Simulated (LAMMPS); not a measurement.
System: Ge (diamond structure), 4096 atoms, at 100 K and 0 GPa, heated as the crystal.

Computed with classical MD, pair style tersoff, file SiCGe.tersoff (SiCGe.tersoff-Si(D)-Ge), run in LAMMPS.

```csv
angle (°),"probability per degree, Ge-Ge-Ge"
100.5,0.0000
103.5,0.0005
106.5,0.0532
109.5,0.2304
112.5,0.0489
115.5,0.0003
118.5,0.0000
```

Read from the full data:
- state found: crystal; no diffusion seen in 30 ps
- most common Ge-Ge-Ge angle: in the 3° bin centred on 109.5° (mean of all 109°)
